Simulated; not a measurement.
A structure of antimonene on antimonene (facing atoms over hollows or bridges; antimonene a predicted or substrate-bound sheet, here free) off equilibrium:

```xyz
4
Lattice="4.0691 0.0000 0.0000 -2.0345 3.5239 0.0000 0.0000 0.0000 24.8300" Properties=species:S:1:pos:R:3 pbc="T T T"
Sb     0.0000     2.3493     9.0000
Sb     2.0345     1.1746    10.6400
Sb    -0.6782     1.1746    14.1900
Sb     1.3564     2.3493    15.8300
```

Computed with PBE+D3(BJ) (plane waves to 420 eV, PAW). No spin–orbit coupling. Its k-point mesh 9×9×1, Fermi–Dirac width 0.01 eV. A dipole correction is on.

**Question.** What forces act on the atoms (eV/Å, in the order given)?

**Answer.** 
| atom | Fx | Fy | Fz |
|---|---|---|---|
| Sb1 | -0.036 | 0.006 | -0.086 |
| Sb2 | -0.070 | -0.006 | 0.126 |
| Sb3 | 0.070 | -0.006 | -0.126 |
| Sb4 | 0.036 | 0.006 | 0.086 |
